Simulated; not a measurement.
Take KNbO3 (space group P4mm, No. 99; a = 3.9695 Å, c = 4.0668 Å) as the base.

Perturbation: a hydrostatic pressure of 5 GPa.

Levels (PAW): PBEsol (420 eV, no spin-orbit coupling); PBEsol+SOC (420 eV, with spin-orbit coupling).

The geometry is relaxed with PBEsol.

PBEsol lowest conduction level above the VBM at special points: Γ 1.60 eV; Z 1.72 eV; X 2.14 eV; R 4.43 eV
PBEsol smallest direct gap: 2.43 eV
PBEsol gap character: indirect, A → Γ

With PBEsol+SOC at the same geometry, the lowest conduction level above the VBM at special points changes from Γ 1.60 eV; Z 1.72 eV; X 2.14 eV; R 4.43 eV to Γ 1.59 eV; Z 1.72 eV; X 2.14 eV; R 4.40 eV; the smallest direct gap falls by 0.033 eV (2.43 eV → 2.39 eV); the gap character stays indirect, A → Γ.

Single points use the geometry relaxed with PBEsol. The spin-orbit shifts are approximate. Load acts through the strain it causes; cell and atoms are relaxed under it. Whether these cells are dynamically stable was not tested. Competing high-pressure phases were not computed. This is not the structure that KNbO3 has at room temperature and ambient pressure.
